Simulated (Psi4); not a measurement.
Psi4 1.11, HF/def2-svp: Si(Cl)(Et)(Vi)2 (C=C[Si](Cl)(C=C)CC), 19 atoms. The geometry is a generated start, not checked to be a minimum at this level.

```yaml
task: energy
method: scf
basis: def2-svp
memory: 3 GB
maxiter: 100
keys_of_the_molecule_block: symmetry c1
scf_type: df (default)
diis_max_vecs: 10 (default)
e_convergence: 1e-06 (default)
d_convergence: 1e-06 (default)
basis_functions: 175
```

```xyz
19

C     -0.9636     2.6778     0.7406
C     -0.0365     1.8176     0.3478
Si    -0.2953    -0.0539     0.2491
Cl    -0.7216    -0.7577     2.1212
C     -1.7694    -0.4263    -0.8801
C     -2.2021    -1.6400    -1.1841
C      1.2929    -0.9208    -0.3646
C      2.5049    -0.6721     0.5295
H     -0.7872     3.7408     0.7921
H     -1.9471     2.3519     1.0395
H      0.9332     2.2093     0.0658
H     -2.2960     0.4236    -1.2966
H     -3.0553    -1.8075    -1.8234
H     -1.7252    -2.5268    -0.7988
H      1.5223    -0.5911    -1.3790
H      1.1154    -1.9959    -0.4251
H      3.3802    -1.1932     0.1459
H      2.7378     0.3891     0.5803
H      2.3126    -1.0246     1.5398
```

With the defaults (damping_percentage = 0, guess = auto, which took SAD, soscf = false, soscf_start_convergence = 0.01, scf_initial_accelerator = adiis, level_shift = 0, level_shift_cutoff = 0.01) it converges in 8 SCF iterations. One run each on 2 threads, with these changes:
- guess = gwh
- damping_percentage = 60
- guess = sadno
- guess = modhuckel
- soscf = true, soscf_start_convergence = 0.001
- scf_initial_accelerator = ediis
- damping_percentage = 20
- level_shift = 0.5, level_shift_cutoff = 0.001
- guess = sapgau

**Question.** Name the settings that don't reach the solution of the defaults.

**Answer.** No convergence: damping_percentage = 60 (the run ends without SCF convergence in 100 iterations). The rest reach the solution of the defaults.

```csv
setting,SCF iterations,JK calls,end
"soscf = true, soscf_start_convergence = 0.001",6,17,same solution
the defaults,8,9,same solution
scf_initial_accelerator = ediis,8,9,same solution
"level_shift = 0.5, level_shift_cutoff = 0.001",8,9,same solution
guess = sadno,9,9,same solution
guess = modhuckel,9,30,same solution
guess = sapgau,9,9,same solution
guess = gwh,13,13,same solution
damping_percentage = 20,14,15,same solution
damping_percentage = 60,100,101,no convergence
```

An SOSCF iteration holds several JK calls; a Hückel guess adds calls on atoms.
